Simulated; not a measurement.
Reference: GaAs (P6_3mc), r2SCAN with spin-orbit coupling, rigid bands (plane waves, PAW); axes and stresses refer to this cell.

```xyz
4
Lattice="3.9883 0.0000 0.0000 -1.9941 3.4540 0.0000 0.0000 0.0000 6.5742" Properties=species:S:1:pos:R:3 pbc="T T T"
Ga     0.0000     2.3026     0.0035
Ga     1.9941     1.1513     3.2906
As     0.0000     2.3026     2.4618
As     1.9941     1.1513     5.7489
```

* **hole mass along x**: 0.32 mₑ
* **hole conductivity mass**: 0.40 mₑ
* **Seebeck coefficient, n-type 1e19 cm⁻³**: -111 μV/K

### Question
Change: biaxial stress in the c plane of -1.2 GPa (compression positive). What happens to hole mass along x, hole conductivity mass, Seebeck coefficient, n-type 1e19 cm⁻³?

### Answer
hole mass along x increases to 0.41 mₑ; hole conductivity mass grows to 0.48 mₑ; Seebeck coefficient, n-type 1e19 cm⁻³ grows in size to -130 μV/K.

### Question
Change: hydrostatic pressure of 7.2 GPa (compression positive). What happens to hole mass along x, hole conductivity mass, Seebeck coefficient, n-type 1e19 cm⁻³?

### Answer
hole mass along x shrinks to 0.30 mₑ; hole conductivity mass shrinks to 0.38 mₑ; Seebeck coefficient, n-type 1e19 cm⁻³ grows in size to -324 μV/K.

Masses are for dilute carriers at 300 K, harmonic means over directions unless an axis is named. Seebeck coefficients are for the stated density at 300 K, with one relaxation time for all states and whether or not that doping can be reached. Stresses and pressures are the targets of the relaxation.  The structure type is held under load, also where the real crystal would transform.

GaAs (P6_3mc) is not the form stable at room temperature and pressure; it is a metastable, high-pressure, high- or low-temperature or hypothetical form.
